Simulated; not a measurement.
Start of a relaxation of (PbTe)6/(KCl)6 rock salt (001) superlattice on PbTe:

```
CELL_PARAMETERS angstrom
      4.64529     0.00000     0.00000
      0.00000     4.64529     0.00000
      0.00000     0.00000    38.49297
ATOMIC_POSITIONS crystal
  Pb 0.00000 0.00000 0.00000
  Te 0.50000 0.50000 0.00000
  Pb 0.50000 0.50000 0.08532
  Te 0.00000 0.00000 0.08532
  Pb 0.00000 0.00000 0.17065
  Te 0.50000 0.50000 0.17065
  Pb 0.50000 0.50000 0.25597
  Te 0.00000 0.00000 0.25597
  Pb 0.00000 0.00000 0.34129
  Te 0.50000 0.50000 0.34129
  Pb 0.50000 0.50000 0.42662
  Te 0.00000 0.00000 0.42662
  K  0.00000 0.00000 0.50995
  Cl 0.50000 0.50000 0.50995
  K  0.50000 0.50000 0.59129
  Cl 0.00000 0.00000 0.59129
  K  0.00000 0.00000 0.67264
  Cl 0.50000 0.50000 0.67264
  K  0.50000 0.50000 0.75398
  Cl 0.00000 0.00000 0.75398
  K  0.00000 0.00000 0.83532
  Cl 0.50000 0.50000 0.83532
  K  0.50000 0.50000 0.91667
  Cl 0.00000 0.00000 0.91667
```

Computed with PBE (plane waves to 420 eV, PAW). No spin–orbit coupling. Its k-point mesh 7×7×1, Fermi–Dirac width 0.01 eV.

Held fixed: cell quantities a, b, angles; free forces relaxed under 0.02 eV/Å.

### Question
What does it relax into, and how much energy is released?

### Answer
The energy falls by 0.159 eV, and the end has space group P4/nmm, which the start had and the run cannot lower.

```
CELL_PARAMETERS angstrom
      4.64529     0.00000     0.00000
      0.00000     4.64529     0.00000
      0.00000     0.00000    39.06875
ATOMIC_POSITIONS crystal
  Pb 0.00000 0.00000 0.00514
  Te 0.50000 0.50000 0.00420
  Pb 0.50000 0.50000 0.08497
  Te 0.00000 0.00000 0.08616
  Pb 0.00000 0.00000 0.17292
  Te 0.50000 0.50000 0.17143
  Pb 0.50000 0.50000 0.25370
  Te 0.00000 0.00000 0.25518
  Pb 0.00000 0.00000 0.34165
  Te 0.50000 0.50000 0.34046
  Pb 0.50000 0.50000 0.42148
  Te 0.00000 0.00000 0.42242
  K  0.00000 0.00000 0.51219
  Cl 0.50000 0.50000 0.51001
  K  0.50000 0.50000 0.59165
  Cl 0.00000 0.00000 0.59231
  K  0.00000 0.00000 0.67300
  Cl 0.50000 0.50000 0.67274
  K  0.50000 0.50000 0.75362
  Cl 0.00000 0.00000 0.75388
  K  0.00000 0.00000 0.83497
  Cl 0.50000 0.50000 0.83430
  K  0.50000 0.50000 0.91443
  Cl 0.00000 0.00000 0.91661
```
